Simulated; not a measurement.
Fluorite HgF₂ was calculated with PBE0 (PAW).

Run with plane-wave cutoff 500 eV, 6×6×6 k mesh, gaussian smearing 0.02 eV, scalar-relativistic PAW data made under PBE.

Cell (relaxed with r²SCAN):

```
HgF2
1.0
    0.00000     2.77361     2.77361
    2.77361     0.00000     2.77361
    2.77361     2.77361     0.00000
Hg F
1 2
Direct
  0.00000   0.00000   0.00000
  0.75000   0.75000   0.75000
  0.25000   0.25000   0.25000
```

**Question.** What does this level give for the band gap?

**Answer.** 
* **band gap**: 3.64 eV (on the SCF k mesh)

Note: cell and atoms aren't relaxed at this level (pressure 0.8 GPa).

Spin–orbit coupling is not included.

Static lattice: no zero-point or thermal effects.

The program is a code for electronic structure.
